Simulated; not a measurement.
A self-consistent single point of Sb (simple cubic, Pm-3m, not the rhombohedral ambient phase; 1 atom in the cell) with the unnamed code.

Computed with PBEsol, default PAW files made with PBE (plane waves; the unnamed code).

The change in words: lattice scaled by 0.98; kpoints.mp_grid.grid: 11 11 11 → 17 17 17. Reference geometry:
```
Sb
1.0
    3.07409     0.00000     0.00000
    0.00000     3.07409     0.00000
    0.00000     0.00000     3.07409
Sb
1
Cartesian
  0.00000   0.00000   0.00000
```

Reference input (self-consistent single point, DFT, PBEsol, plane waves, default PAW files made with PBE): basis.ecutwfc = 420 eV; kpoints.mp_grid.grid = 11 11 11; hamiltonian.xc = pbesol; hamiltonian.pseudopotentials = {kind: paw} (the program's default PAW files); scf.occupations.method = gaussian; scf.occupations.width = 0.1 eV. This run's input differs from it in these lines:

Unnamed-code input:
```diff
@@ -3,5 +3,5 @@
   lattice:
-    - [3.074090, 0.000000, 0.000000]
-    - [0.000000, 3.074090, 0.000000]
-    - [0.000000, 0.000000, 3.074090]
+    - [3.012608, 0.000000, 0.000000]
+    - [0.000000, 3.012608, 0.000000]
+    - [0.000000, 0.000000, 3.012608]
   atoms:
@@ -11,3 +11,3 @@
 kpoints:
-  mp_grid: { grid: [11, 11, 11] }
+  mp_grid: { grid: [17, 17, 17] }
 hamiltonian:
```

Output, abridged:

```
SCF iter   1: F=—  HF=-6408.045244 eV  |F-HF|=—  |Δ(HF+E_count)|=         —  Δρ=2.33e-3  dr2=9.86e-4  ethr=1.77e-3  ⟨swp⟩=5.1  Hψ=11648  notcnv=0
all-band conjugate gradients solve this SCF's bands
preconditioner: auto → none
SCF iter   2: F=—  HF=-6408.043911 eV  |F-HF|=—  |Δ(HF+E_count)|=   1.33e-3  Δρ=1.41e-3  dr2=3.75e-4  ethr=6.57e-6  ⟨swp⟩=2.0  Hψ=3555  notcnv=0
SCF iter   3: F=—  HF=-6408.043781 eV  |F-HF|=—  |Δ(HF+E_count)|=   1.31e-4  Δρ=5.14e-4  dr2=3.78e-5  ethr=2.50e-6  ⟨swp⟩=2.0  Hψ=3135  notcnv=0
SCF iter   4: F=—  HF=-6408.043749 eV  |F-HF|=—  |Δ(HF+E_count)|=   3.16e-5  Δρ=1.60e-4  dr2=3.04e-6  ethr=2.52e-7  ⟨swp⟩=2.0  Hψ=3135  notcnv=0
SCF iter   5: F=—  HF=-6408.043748 eV  |F-HF|=—  |Δ(HF+E_count)|=   9.68e-7  Δρ=9.15e-5  dr2=1.11e-6  ethr=2.03e-8  ⟨swp⟩=1.0  Hψ=1903  notcnv=0
SCF iter   6: F=-6408.043748 eV  HF=-6408.043748 eV  |F-HF|=7.07e-8  |Δ(HF+E_count)|=   6.43e-7  Δρ=2.19e-5  dr2=6.25e-8  ethr=6.67e-10  ⟨swp⟩=5.7  Hψ=8946  notcnv=0
SCF 1 converged in 6 iterations: F = -6408.043748 eV  dr2 = 6.25e-8
Free energy (F): -6408.043748 eV
Internal energy: -6408.040587 eV  (E = F + TS)
E sigma→0 (E₀):  -6408.042167 eV
Entropy (-TS):   -0.003161 eV (-3.161 meV/atom)
Fermi energy:    11.177524 eV
--- Forces (eV/Å), atoms counted from 1 ---
  atom   1  Sb     0.00000000     0.00000000     0.00000000
--- Stress (GPa, compression-positive) ---
        3.209101      -0.000000       0.000000
       -0.000000       3.209101       0.000000
        0.000000       0.000000       3.209101
  P = ⅓ Tr σ = 3.2091 GPa (32.091 kbar)
  The stress holds the Pulay correction. Without it, at fixed plane waves, as pw.x and ABINIT print it: P = 3.1695 GPa
```

The run converged in 6 iterations. Against the reference run the free energy goes down by 5.8 meV/atom and the pressure goes from -0.45 to 3.21 GPa. Lattice and k-mesh changed together, so the fall in energy isn't the effect of compression: the pressures suggest that compression alone would raise the energy, and that the change of k-mesh outweighs it here.

The starting cell comes from a database of computed structures (which also holds hypothetical and non-ambient phases and stackings), without a prior relaxation at this level. Its lattice was rescaled by up to half a per cent. For this run, on top of that: lattice scaled by 0.98. With a pressure of about 3 GPa the cell is away from its equilibrium volume at this level. The unnamed code's pressure includes its estimate of the finite-basis (Pulay) stress.
